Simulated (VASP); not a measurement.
Bulk modulus of rock-salt oxides and chalcogenides of divalent metals: LDA against PBE

VASP (plane waves, PAW); cells keep the symmetry of their structure type. Static lattice, from a third-order Birch-Murnaghan fit over five volumes at each level.

Here x stands for PBE B0 and y for LDA B0.

| solid | PBE B0 (GPa) | LDA B0 (GPa) | cut-off (eV) |
|---|---|---|---|
| SrTe | 32.3 | 39.2 | 520 |
| SnTe | 40.3 | 50.3 | 520 |
| PbSe | 46.5 | 56.3 | 520 |
| CaSe | 47.8 | 57.1 | 520 |
| PbS | 52.8 | ? | 520 |
| CaO | 105.0 | 128.2 | 520 |
| MgO | 151.7 | 178.7 | 520 |

### Question
Using a straight line, estimate the missing y at x = 52.8 from the other rows, showing the fit.

### Answer
With u = x - 71, the rows have u = -38.70, -30.70, -24.50, -23.20, 34.00, 80.70. Means: u -0.40000, y 84.97. About the means, the sum of products is 13218 and the sum of squares of u is 11246; the slope is their ratio. Least squares gives y = 85.44 + 1.17537·u. Residuals (row less fit): -0.75, 0.94, -0.34, -1.07, 2.80, -1.59; standard error 1.81 (degrees of freedom: 4). The slope is 1.18 with a standard error of 0.017. At the withheld row, u = -18.20, so y = 85.44 + 1.17537 × (-18.20) = 64.05 GPa. The calculation gives 62.4 GPa, 1.65 GPa below the prediction (1.2 % of the range of y in the table). The row lies between fitted rows. From the scatter of the fitted rows alone, a prediction at this place has a standard error of 1.98 GPa, so the miss is 0.8 times that.

SnTe stands in this structure, which distorts at low temperature. The rows are a random draw from the solids of this series computed here; series whose standard error about the line passes 12 to 30 % of the range of y, or with no trend, aren't shown in this form.
